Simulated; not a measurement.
TaC: response to strain

The reference is TaC in the rock salt structure (space group Fm-3m, No. 225; a = 4.476 Å; relaxed with 0.1 eV smearing). Axes: x, y, z lie along the cube axes.

Strains are applied to the cell and any free atomic positions relax; under biaxial strain the out-of-plane vector relaxes too.

Calculations: unnamed code, PBE, PAW, cutoff 420 eV, no spin-orbit coupling, earlier PAW set.

Candidates:
(a) biaxial strain −4.02 %, plane normal [110], relaxed out of plane
(b) isotropic strain +5.07 %
(c) uniaxial strain ε_zz = −4.29 %
(d) tensor shear ε_xy = −2.13 %

Notes on the quantities. energy relative to the base: free energy F.

### Question
Order them by energy relative to the base, lowest first.

### Answer
(d) tensor shear ε_xy = −2.13 % (+11 meV/atom), (c) uniaxial strain ε_zz = −4.29 % (+55 meV/atom), (a) biaxial strain −4.02 %, plane normal [110], relaxed out of plane (+83 meV/atom), (b) isotropic strain +5.07 % (+0.224 eV/atom)

Whether these cells are dynamically stable was not tested. All final runs are without spin polarisation. An odd electron count without spin: TaC.
